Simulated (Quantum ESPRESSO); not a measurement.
A self-consistent single point of SiRu (P2_13, 8 atoms in the cell) with Quantum ESPRESSO.

Method: PBE, GBRV 1.5 ultrasoft (PBE) pseudopotentials (plane waves; Quantum ESPRESSO 7.5).

```xyz
8
Lattice="4.7086 0.0000 0.0000 0.0000 4.7086 0.0000 0.0000 0.0000 4.7086" Properties=species:S:1:pos:R:3 pbc="T T T"
Si     0.7648     1.5895     3.1191
Si     1.5895     3.1191     0.7648
Si     3.1191     0.7648     1.5895
Si     3.9438     3.9438     3.9438
Ru     4.0993     2.9636     1.7450
Ru     2.9636     1.7450     4.0993
Ru     1.7450     4.0993     2.9636
Ru     0.6093     0.6093     0.6093
```

Reference input (self-consistent single point, DFT, PBE, plane waves, GBRV 1.5 ultrasoft (PBE) pseudopotentials): ecutwfc = 40 Ry; ecutrho = 320 Ry; occupations = smearing; smearing = gaussian; degauss = 0.00147 Ry; potentials = {Si: si_pbe_v1.uspp.F.UPF, Ru: ru_pbe_v1.2.uspp.F.UPF}; K_POINTS = automatic 7 7 7 0 0 0; conv_thr = 1e-09 Ry; mixing_beta = 0.7. This run's input differs from it in these lines:

```diff
@@ -18,3 +18,3 @@
    smearing = 'gaussian'
-   degauss = 0.00147
+   degauss = 0.0147
 /
```

Output, abridged:

```
     Self-consistent Calculation

     iteration #  1     ecut=    40.00 Ry     beta= 0.70

---- Real-time Memory Report at c_bands before calling an iterative solver
           262 MiB given to the printing process from OS
           103 MiB allocation reported by mallinfo(arena+hblkhd)
------------------

     negative rho (up, down):  3.030E-01 0.000E+00

     total energy              =    -811.77168431 Ry
     estimated scf accuracy    <       7.33311829 Ry

     iteration #  2     ecut=    40.00 Ry     beta= 0.70

---- Real-time Memory Report at c_bands before calling an iterative solver
   [... lines left out ...]
           339 MiB given to the printing process from OS
           130 MiB allocation reported by mallinfo(arena+hblkhd)
------------------

     negative rho (up, down):  3.023E-01 0.000E+00

     total energy              =    -815.79268540 Ry
     estimated scf accuracy    <          3.1E-09 Ry

     iteration # 10     ecut=    40.00 Ry     beta= 0.70

---- Real-time Memory Report at c_bands before calling an iterative solver
           340 MiB given to the printing process from OS
           131 MiB allocation reported by mallinfo(arena+hblkhd)
------------------

     negative rho (up, down):  3.023E-01 0.000E+00
     End of self-consistent calculation

     the Fermi energy is    18.3273 ev

!    total energy              =    -815.79268540 Ry
     estimated scf accuracy    <          4.4E-11 Ry
     smearing contrib. (-TS)   =      -0.00279977 Ry
     internal energy E=F+TS    =    -815.78988563 Ry

     convergence has been achieved in  10 iterations

     negative rho (up, down):  3.023E-01 0.000E+00

     Forces acting on atoms (cartesian axes, Ry/au):

     atom    1 type  1   force =    -0.00177490    0.00177490   -0.00177490
     atom    2 type  1   force =     0.00177490   -0.00177490   -0.00177490
     atom    3 type  1   force =    -0.00177490   -0.00177490    0.00177490
     atom    4 type  1   force =     0.00177490    0.00177490    0.00177490
     atom    5 type  2   force =    -0.00208861    0.00208861   -0.00208861
   [... lines left out ...]
     Total force =     0.009495     Total SCF correction =     0.000014
   [... lines left out ...]

     negative rho (up, down):  3.023E-01 0.000E+00
          total   stress  (Ry/bohr**3)                   (kbar)     P=       40.52
   0.00027548   0.00000000   0.00000000           40.52        0.00        0.00
   0.00000000   0.00027548   0.00000000            0.00       40.52        0.00
   0.00000000   0.00000000   0.00027548            0.00        0.00       40.52

   JOB DONE.
```

The run converged in 10 iterations. Against the reference run the free energy drops by 1.3 meV/atom, the pressure moves little (4.00 to 4.05 GPa) and the largest force stays at 0.093 eV/Å.

The starting cell comes from a database of computed structures (which also holds hypothetical and non-ambient phases and stackings), without a prior relaxation at this level. Spin polarisation is off. With a pressure of about 4 GPa the cell is away from its equilibrium volume at this level.

Cost on one core of a shared machine: roughly 2 min.
